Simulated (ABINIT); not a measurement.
## Short convergence ladders for AlB₂ (P6/mmm, 3 atoms in the cell)

```xyz
3
Lattice="1.5005 -2.5989 0.0000 1.5005 2.5989 0.0000 0.0000 0.0000 3.2502" Properties=species:S:1:pos:R:3 pbc="T T T"
Al     0.0000     0.0000     0.0000
B      1.5005     0.8663     1.6251
B      1.5005    -0.8663     1.6251
```

Base method: PBEsol, norm-conserving pseudopotentials (PseudoDojo nc-sr-04 PBEsol standard) (plane waves; ABINIT 10.0.3).

Base settings: pseudos = [Al.upf, B.upf]; ecut = 38 Ha; ixc = -116133; occopt = 7; tsmear = 0.00367493 Ha; ngkpt = 8 8 6; nshiftk = 1; shiftk = 0 0 0; potentials = PseudoDojo nc-sr-04 PBEsol standard; nband = 10.

The count of work is k-points × plane waves × bands × iterations; it is no time. 

**Zone-centre phonons against the mesh**

In this ladder: tolvrs = default; prtwf = default; prtden = default; istwfk = *1; tolvrs1 = 1e-16; ndtset = 2; prtwf1 = 1; getwfk2 = 1; kptopt2 = 2.

Frequencies are those of the unrelaxed cell, without the LO-TO term of polar crystals.

Only quantities that move along the ladder and can be compared are tabulated.

| ngkpt | highest zone-centre frequency (cm⁻¹) | lowest optical frequency (cm⁻¹) |
|---|---|---|
| 4 4 3 | 1025.8 | 309.7 |
| 5 5 4 | 1021.6 | 304.8 |
| 12 12 10 | 966.2 | 307.4 |
| 15 15 12 | 988.3 | 306.9 |

Coarsest ngkpt that holds the lowest optical frequency within 1 cm⁻¹ of the last step, with all finer ones: 12 12 10; the step before is off by 2.1 cm⁻¹.

Coarsest ngkpt that holds the highest zone-centre frequency within 10 cm⁻¹: not settled: the last two steps still differ by 22 cm⁻¹, over half the tolerance, so the ladder does not show it.

**The size of a vacancy's supercell**

On AlB2 (P6/mmm, 6 atoms in the cell), and larger cells.

Steps: 2 x 1 x 1 supercell, one B atom taken out, nothing relaxed; 2 x 2 x 1 supercell, one B atom taken out, nothing relaxed; 2 x 2 x 2 supercell, one B atom taken out, nothing relaxed; with the mesh thinned in proportion.

Only quantities that move along the ladder and can be compared are tabulated.

| atoms | energy of the cell with the vacancy less the whole one (holds the removed atom on the program's zero: only its change counts) (eV) | count of work / last |
|---|---|---|
| 6 | 81.986 | 0.43 |
| 12 | 82.141 | 0.45 |
| 24 | 82.158 | 1.0 |

Smallest size that holds the energy of the cell with the vacancy less the whole one (holds the removed atom on the program's zero: only its change counts) within 0.05 eV of the last step, with all finer ones: 12; the step before is off by 0.17 eV. The last step doubles the cell along c only, so the ladder does not show convergence with the in-plane distance between vacancies.

On the base run: the starting cell has typed, rounded lattice constants, without a prior relaxation at this level. Its lattice was rescaled by up to half a per cent.

Left out of this page: 1 run of the series outside the window shown, repeating another row's setting, or not comparable.
